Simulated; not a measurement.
## CrCl3, response to strain

Take CrCl₃ (space group R-3, No. 148; ferromagnetic; a cell from a computed database, its experimental status unchecked; layered, stacked along the Cartesian z axis) as the base.

```yaml
crystal:
  lattice:
    - [2.97996, 1.72048, 5.74594]
    - [-2.97996, 1.72048, 5.74594]
    - [0.00000, -3.44096, 5.74594]
  atoms:
    - { symbol: Cr, position: [0.66652, 0.66652, 0.66652] }
    - { symbol: Cr, position: [0.33348, 0.33348, 0.33348] }
    - { symbol: Cl, position: [0.56916, 0.92329, 0.27559] }
    - { symbol: Cl, position: [0.43084, 0.07671, 0.72441] }
    - { symbol: Cl, position: [0.92329, 0.27559, 0.56916] }
    - { symbol: Cl, position: [0.07671, 0.72441, 0.43084] }
    - { symbol: Cl, position: [0.27559, 0.56916, 0.92329] }
    - { symbol: Cl, position: [0.72441, 0.43084, 0.07671] }
```

Cartesian axes are those of the cell as printed.

Strains are applied to the cell and any free atomic positions relax; under biaxial strain the out-of-plane vector relaxes too.

The values are results of r2SCAN+rVV10 (PAW; 500 eV plane waves; spin-orbit coupling left out), not measurements.

Notes on the quantities. energy relative to the base: free energy F.

```tsv
variant	band gap	gap character	energy relative to the base	largest internal atomic displacement	volume per atom
base	2.43 eV	indirect, L → k = (0.143, -0.429, 0.429) in the run's primitive reciprocal basis	0 meV/atom	–	22.09 Å³
biaxial strain +1.81 %, plane normal [001], relaxed out of plane	2.38 eV	indirect, L → S₀	+4.2 meV/atom	–	___
isotropic strain +1.22 %	2.41 eV	indirect, L → F	+2.4 meV/atom	___	22.91 Å³
isotropic strain +1.95 %	2.39 eV	indirect, L → S₀	+6.1 meV/atom	0.047 Å	23.41 Å³
uniaxial strain ε_zz = +1.92 %	2.44 eV	indirect, L → k = (0.143, -0.429, 0.429) in the run's primitive reciprocal basis	___	0.022 Å	22.52 Å³
```

### Question
Fill in the withheld entries from the trend.

### Answer

- biaxial strain +1.81 %, plane normal [001], relaxed out of plane, volume per atom: 22.73 Å³
- isotropic strain +1.22 %, largest internal atomic displacement: 0.029 Å
- uniaxial strain ε_zz = +1.92 %, energy relative to the base: +0.6 meV/atom

Gaps are Kohn–Sham eigenvalue differences; semilocal functionals usually give less than the measured gap. Stability against distortions was not tested. No Hubbard U is applied and the magnetic state is the run's own (CrCl3 ferromagnetic); antiferromagnetic stacking of the ferromagnetic layers, which needs a larger cell, was not tried and can change the gap.
